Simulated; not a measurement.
The starting structures come from a database of crystals and need not be the phases stable at ambient conditions.

By PBEsol, the system below comes out a metal.

Input:

```xyz
1
Lattice="3.7893 0.0000 0.0000 0.0000 3.7893 0.0000 1.8946 -1.8946 1.8946" Properties=species:S:1:pos:R:3 pbc="T T T"
Sn     0.0000     0.0000     0.0000
```

Space group of this cell: Im-3m, bcc (W type). The cell is taken as given; by PBEsol its mean pressure is -2.1 GPa.

These are PBEsol (plane waves, PAW) values and carry that method's errors.

Varied: the period of the mesh across the current. Costs are rough processor-time ratios of whole runs on one shared host; the tightest setting serves as the reference and is not exact either. The current runs along the normal of (001).

| setting | rough cost against the tightest | ballistic conductance per area (both spins) (× 10¹⁵ S/m²) |
|---|---|---|
| 8×8 | about 1/10 | 1.34 |
| 12×12 | about 1/8 | 1.34 |
| 18×18 | about 1/5 | 1.25 |
| 30×30 | about 1/3 | 1.30 |
| 54×54 | 1 | ? |

**Question.** Estimate from the trend what the tightest setting gives. Which is the loosest setting from which on the ballistic conductance per area (both spins) stays within 0.13 × 10¹⁵ S/m² of that, and at what cost?

**Answer.** The tightest setting gives 1.28 × 10¹⁵ S/m². 8×8 suffices; its cost against the tightest setting's is about 1/10. Every setting of the series meets this tolerance; the loosest misses by 0.061 × 10¹⁵ S/m².
